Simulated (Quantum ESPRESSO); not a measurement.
**Worked example: self-consistent single point of BeO (P6_3mc, 4 atoms in the cell) in Quantum ESPRESSO**

Method of the run: PBE, PseudoDojo standard norm-conserving (PBE) pseudopotentials (plane waves; Quantum ESPRESSO 7.5).

Input:

```fortran
&CONTROL
    calculation = 'scf'
    outdir = './out'
    pseudo_dir = './'
    tprnfor = .true.
    tstress = .true.
/
&SYSTEM
    ibrav = 4
    celldm(1) = 5.0869539901
    celldm(3) = 1.622222147225
    nat = 4
    ntyp = 2
    ecutwfc = 90
    occupations = 'smearing'
    smearing = 'fermi-dirac'
    degauss = 0.0036749
/
&ELECTRONS
    conv_thr = 1.0d-9
/
ATOMIC_SPECIES
Be     9.0122  Be.upf
O     15.9990  O.upf
ATOMIC_POSITIONS {crystal}
Be    0.6666666667    0.3333333333    0.5000000000
Be    0.3333333333    0.6666666667    0.0000000000
O     0.6666666667    0.3333333333    0.8780000000
O     0.3333333333    0.6666666667    0.3780000000
K_POINTS {automatic}
8 8 5  0 0 0
```

Log, with long lists cut:

```
     G-vector sticks info
     --------------------
     sticks:   dense  smooth     PW     G-vecs:    dense   smooth      PW
     Sum         649     649    199                21445    21445    3441

     bravais-lattice index     =            4
     lattice parameter (alat)  =       5.0870  a.u.
     unit-cell volume          =     184.9330 (a.u.)^3
     number of atoms/cell      =            4
     number of atomic types    =            2
     number of electrons       =        20.00
     number of Kohn-Sham states=           14
     kinetic-energy cutoff     =      90.0000  Ry
     charge density cutoff     =     360.0000  Ry
     scf convergence threshold =      1.0E-09
     mixing beta               =       0.7000
     number of iterations used =            8  plain     mixing
     Exchange-correlation= PBE
                           (   1   4   3   4   0   0   0)

     crystal axes: (cart. coord. in units of alat)
               a(1) = (   1.000000   0.000000   0.000000 )
               a(2) = (  -0.500000   0.866025   0.000000 )
               a(3) = (   0.000000   0.000000   1.622222 )

     reciprocal axes: (cart. coord. in units 2 pi/alat)
               b(1) = (  1.000000  0.577350 -0.000000 )
               b(2) = (  0.000000  1.154701  0.000000 )
               b(3) = (  0.000000 -0.000000  0.616438 )

     ./Be.upf
     Pseudo is Norm-conserving, Zval =  4.0
     Using radial grid of 1358 points,  4 beta functions with:

     ./O.upf
     Pseudo is Norm-conserving + core correction, Zval =  6.0
     Using radial grid of  936 points,  5 beta functions with:

     atomic species   valence    mass     pseudopotential
     Be                4.00     9.01220     Be( 1.00)
     O                 6.00    15.99900     O ( 1.00)

     12 Sym. Ops. (no inversion) found ( 6 have fractional translation)

   Cartesian axes

     site n.     atom                  positions (alat units)
         1        Be     tau(   1) = (   0.5000000   0.2886751   0.8111111  )
         2        Be     tau(   2) = (  -0.0000000   0.5773503   0.0000000  )
         3        O      tau(   3) = (   0.5000000   0.2886751   1.4243110  )
         4        O      tau(   4) = (  -0.0000000   0.5773503   0.6132000  )

     number of k points=    30  Fermi-Dirac smearing, width (Ry)=  0.0037
                       cart. coord. in units 2pi/alat
        k(    1) = (   0.0000000   0.0000000   0.0000000), wk =   0.0062500
        k(    2) = (   0.0000000   0.0000000   0.1232877), wk =   0.0125000
        k(    3) = (   0.0000000   0.0000000   0.2465754), wk =   0.0125000
   [... 27 lines left out ...]

     Dense  grid:    21445 G-vectors     FFT dimensions: (  32,  32,  50)

     Initial potential from superposition of free atoms

     starting charge      19.9996, renormalised to      20.0000

     Self-consistent Calculation

     iteration #  1     ecut=    90.00 Ry     beta= 0.70
     Davidson diagonalization with overlap
     ethr =  1.00E-02,  avg # of iterations =  5.6

     total energy              =    -122.25207778 Ry
     estimated scf accuracy    <       0.54782828 Ry

     iteration #  2     ecut=    90.00 Ry     beta= 0.70
     Davidson diagonalization with overlap
     ethr =  2.74E-03,  avg # of iterations =  2.0

     total energy              =    -122.40969053 Ry
     estimated scf accuracy    <       0.27417056 Ry

     iteration #  3     ecut=    90.00 Ry     beta= 0.70
     Davidson diagonalization with overlap
     ethr =  1.37E-03,  avg # of iterations =  2.0

     total energy              =    -122.45791208 Ry
     estimated scf accuracy    <       0.00260045 Ry

   [... 5 blocks of this kind left out ...]

     iteration #  9     ecut=    90.00 Ry     beta= 0.70
     Davidson diagonalization with overlap
     ethr =  1.78E-10,  avg # of iterations =  1.0

     total energy              =    -122.45859669 Ry
     estimated scf accuracy    <          7.9E-09 Ry

     iteration # 10     ecut=    90.00 Ry     beta= 0.70
     Davidson diagonalization with overlap
     ethr =  3.95E-11,  avg # of iterations =  2.0

     End of self-consistent calculation

          k = 0.0000 0.0000 0.0000 (  2719 PWs)   bands (ev):

   -90.1333 -90.1305 -12.2924 -10.4560   0.1020   5.3497   5.3497   6.3277
     6.3277   6.3758  14.1232  18.1189  20.7724  21.2946

          k = 0.0000 0.0000 0.1233 (  2695 PWs)   bands (ev):

   -90.1330 -90.1308 -12.1545 -10.6851   0.6508   5.4381   5.4381   5.6339
     6.2291   6.2291  14.6348  17.7891  20.8677  21.2220

   [... 28 blocks of this kind left out ...]

     the Fermi energy is     8.2105 ev

!    total energy              =    -122.45859669 Ry
     estimated scf accuracy    <          1.7E-11 Ry
     smearing contrib. (-TS)   =       0.00000000 Ry
     internal energy E=F+TS    =    -122.45859669 Ry

     The total energy is F=E-TS. E is the sum of the following terms:
     one-electron contribution =     -42.47314481 Ry
     hartree contribution      =      23.94690525 Ry
     xc contribution           =     -26.89393071 Ry
     ewald contribution        =     -77.03842641 Ry

     convergence has been achieved in  10 iterations

     Forces acting on atoms (cartesian axes, Ry/au):

     atom    1 type  1   force =    -0.00000000   -0.00000000    0.00016977
     atom    2 type  1   force =    -0.00000000   -0.00000000    0.00016977
     atom    3 type  2   force =     0.00000000    0.00000000   -0.00016977
     atom    4 type  2   force =     0.00000000   -0.00000000   -0.00016977

     Total force =     0.000340     Total SCF correction =     0.000000

          total   stress  (Ry/bohr**3)                   (kbar)     P=       47.82
   0.00031642   0.00000000   0.00000000           46.55        0.00        0.00
   0.00000000   0.00031642   0.00000000            0.00       46.55        0.00
   0.00000000   0.00000000   0.00034233            0.00        0.00       50.36

   JOB DONE.
```

The run converged in 10 iterations.

The starting cell has typed, rounded lattice constants, without a prior relaxation at this level. Its lattice was rescaled by up to half a per cent. With a pressure of about 5 GPa the cell is away from its equilibrium volume at this level.
